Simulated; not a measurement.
Start of a relaxation of rock-salt TiC (1 1 0) on tetragonal HfO2 (1 0 0), half a monolayer of O at both interfaces (film strained to the substrate, started from cuts of the bulks and a machine-learned relaxation), prepared with a machine-learned potential:

```
CELL_PARAMETERS angstrom
      5.26406     0.00000    -0.03025
      0.00000     7.20873     0.07169
     -0.59425     1.17032    27.09667
ATOMIC_POSITIONS crystal
  Hf 0.54916 0.29894 0.03766
  Hf 0.53971 0.78241 0.03978
  Hf 0.03878 0.01559 0.08827
  Hf 0.04544 0.52339 0.08872
  O  0.72340 0.04562 0.03679
  O  0.76481 0.53037 0.02447
  O  0.23943 0.96961 0.02932
  O  0.29325 0.53706 0.03422
  O  0.82936 0.28172 0.09721
  O  0.83364 0.76288 0.09413
  O  0.32340 0.24968 0.09566
  O  0.33059 0.76201 0.10277
  Hf 0.50068 0.24927 0.16796
  Hf 0.49020 0.74954 0.17166
  Hf 0.98356 0.98320 0.22760
  Hf 0.99472 0.48324 0.22642
  O  0.67689 0.99502 0.16763
  O  0.67509 0.50332 0.16868
  O  0.17616 0.00064 0.16338
  O  0.18312 0.49352 0.16218
  O  0.81113 0.23670 0.22575
  O  0.79745 0.72984 0.23228
  O  0.30746 0.23864 0.23119
  O  0.28809 0.73574 0.23362
  Hf 0.45933 0.20764 0.30260
  Hf 0.50144 0.71217 0.30119
  Hf 0.99264 0.94324 0.36283
  Hf 0.96164 0.43121 0.35756
  O  0.66279 0.97343 0.29398
  O  0.66806 0.45069 0.29890
  O  0.15940 0.99322 0.29710
  O  0.17737 0.46546 0.29767
  O  0.76908 0.18492 0.36636
  O  0.82540 0.69957 0.35197
  O  0.26747 0.20804 0.36850
  O  0.32677 0.74301 0.36480
  Hf 0.47037 0.16664 0.43696
  Hf 0.42212 0.67507 0.44239
  Hf 0.93444 0.89203 0.49172
  Hf 0.93745 0.41799 0.48702
  O  0.66542 0.90581 0.43067
  O  0.63038 0.43522 0.43132
  O  0.17237 0.93285 0.43497
  O  0.11247 0.49771 0.42374
  O  0.76996 0.15320 0.48897
  O  0.71690 0.66134 0.50027
  O  0.24487 0.23646 0.49073
  O  0.19750 0.66119 0.50440
  C  0.26008 0.30265 0.62135
  C  0.90235 0.63409 0.62366
  C  0.58076 0.97379 0.61969
  C  0.75658 0.28432 0.67446
  C  0.41627 0.62695 0.67417
  C  0.08207 0.95786 0.67412
  C  0.59247 0.94361 0.73596
  C  0.26058 0.27676 0.73593
  C  0.92679 0.60924 0.73569
  C  0.09985 0.93158 0.79098
  C  0.76647 0.26616 0.79069
  C  0.43374 0.59805 0.79184
  C  0.94540 0.58196 0.85314
  C  0.60826 0.91808 0.85197
  C  0.27697 0.25084 0.85284
  C  0.46807 0.57326 0.90561
  C  0.12159 0.91855 0.90282
  C  0.78066 0.23963 0.90670
  Ti 0.42106 0.12348 0.67664
  Ti 0.09194 0.45380 0.67559
  Ti 0.74445 0.78901 0.67744
  Ti 0.60042 0.45699 0.61738
  Ti 0.19667 0.79954 0.61748
  Ti 0.93819 0.15100 0.60844
  Ti 0.76470 0.76359 0.79276
  Ti 0.43361 0.09883 0.79445
  Ti 0.10144 0.43197 0.79315
  Ti 0.92795 0.11128 0.73273
  Ti 0.59432 0.44364 0.73432
  Ti 0.25624 0.77650 0.73436
  Ti 0.10932 0.37581 0.91071
  Ti 0.79271 0.76071 0.90878
  Ti 0.45500 0.07095 0.91993
  Ti 0.26912 0.75785 0.85042
  Ti 0.93778 0.08631 0.85008
  Ti 0.61216 0.41809 0.85190
  O  0.77223 0.33613 0.56870
  O  0.53091 0.91036 0.57900
  O  0.03993 0.96404 0.56751
  O  0.32106 0.24475 0.96060
  O  0.30689 0.60097 0.93814
  O  0.62294 0.87253 0.95779
```

Method: PBE (plane waves to 420 eV, PAW). Scalar-relativistic, without spin–orbit coupling; the runs are not spin-polarised. Its k-point mesh 5×4×1, Fermi–Dirac width 0.05 eV.

Held fixed: cell quantities a, b, gamma; free forces relaxed under 0.04 eV/Å.

Problem. What does it relax into, and how much energy is released?

Solution. The energy falls by 2.174 eV, and the end has space group P1.

```
CELL_PARAMETERS angstrom
      5.25654     0.00168    -0.28296
     -0.00141     7.20905     0.02434
     -1.88961     0.98519    27.83420
ATOMIC_POSITIONS crystal
  Hf 0.51919 0.24345 0.03897
  Hf 0.52212 0.74247 0.04471
  Hf 0.03691 0.98761 0.08605
  Hf 0.03944 0.48535 0.08514
  O  0.72117 0.99284 0.03271
  O  0.72505 0.49709 0.03035
  O  0.25678 0.98401 0.03153
  O  0.25405 0.50240 0.02872
  O  0.83508 0.23751 0.09179
  O  0.83872 0.73334 0.09491
  O  0.32293 0.23687 0.09839
  O  0.32424 0.72868 0.10169
  Hf 0.44951 0.22286 0.17536
  Hf 0.45338 0.72202 0.17662
  Hf 0.96085 0.96652 0.22242
  Hf 0.96117 0.46436 0.22245
  O  0.64096 0.97352 0.16843
  O  0.64080 0.47340 0.16899
  O  0.15625 0.97826 0.16284
  O  0.15538 0.46986 0.16293
  O  0.76871 0.21408 0.22966
  O  0.77188 0.71461 0.22994
  O  0.25444 0.21315 0.23472
  O  0.25373 0.71391 0.23457
  Hf 0.38852 0.20251 0.31042
  Hf 0.38670 0.70239 0.31062
  Hf 0.89694 0.94448 0.35725
  Hf 0.89744 0.44655 0.35725
  O  0.57823 0.95407 0.30319
  O  0.57800 0.45305 0.30312
  O  0.09333 0.95421 0.29823
  O  0.09453 0.45418 0.29824
  O  0.70708 0.19424 0.36494
  O  0.70690 0.69458 0.36370
  O  0.19109 0.19274 0.36968
  O  0.19303 0.69419 0.36989
  Hf 0.31581 0.17969 0.44553
  Hf 0.30967 0.67958 0.44822
  Hf 0.83280 0.92207 0.49200
  Hf 0.82711 0.42301 0.49197
  O  0.51405 0.92530 0.43925
  O  0.51340 0.43480 0.44014
  O  0.02780 0.92785 0.43349
  O  0.02373 0.44437 0.43226
  O  0.62746 0.16653 0.49849
  O  0.62549 0.67362 0.50470
  O  0.09564 0.18507 0.49929
  O  0.09867 0.66853 0.50581
  C  0.27250 0.30863 0.62364
  C  0.90664 0.64720 0.62805
  C  0.53579 0.00694 0.61150
  C  0.78720 0.30229 0.67461
  C  0.44728 0.64195 0.67380
  C  0.11015 0.97106 0.67474
  C  0.65411 0.96186 0.73246
  C  0.32259 0.29522 0.73305
  C  0.98645 0.62745 0.73352
  C  0.19232 0.95249 0.78777
  C  0.85382 0.28719 0.78812
  C  0.52373 0.61951 0.78865
  C  0.06781 0.60927 0.84747
  C  0.72857 0.94275 0.84514
  C  0.39120 0.27724 0.84659
  C  0.61810 0.58268 0.90730
  C  0.25928 0.93580 0.89368
  C  0.92033 0.27124 0.89784
  Ti 0.45029 0.14067 0.67740
  Ti 0.12629 0.47080 0.67677
  Ti 0.78375 0.79524 0.67958
  Ti 0.60346 0.46756 0.62020
  Ti 0.18421 0.81314 0.61853
  Ti 0.94673 0.16999 0.61154
  Ti 0.85587 0.78475 0.78920
  Ti 0.52467 0.12166 0.78928
  Ti 0.19124 0.45306 0.78890
  Ti 0.98631 0.12838 0.73161
  Ti 0.65494 0.45981 0.73315
  Ti 0.32069 0.79632 0.73205
  Ti 0.25621 0.39654 0.90466
  Ti 0.94706 0.79391 0.89981
  Ti 0.60535 0.09203 0.91050
  Ti 0.38601 0.78392 0.84217
  Ti 0.05763 0.11322 0.84309
  Ti 0.73075 0.44085 0.84606
  O  0.76253 0.35440 0.57208
  O  0.48317 0.93883 0.57370
  O  0.98844 0.96884 0.57241
  O  0.44965 0.24226 0.95350
  O  0.50783 0.59865 0.94228
  O  0.79405 0.91020 0.94592
```
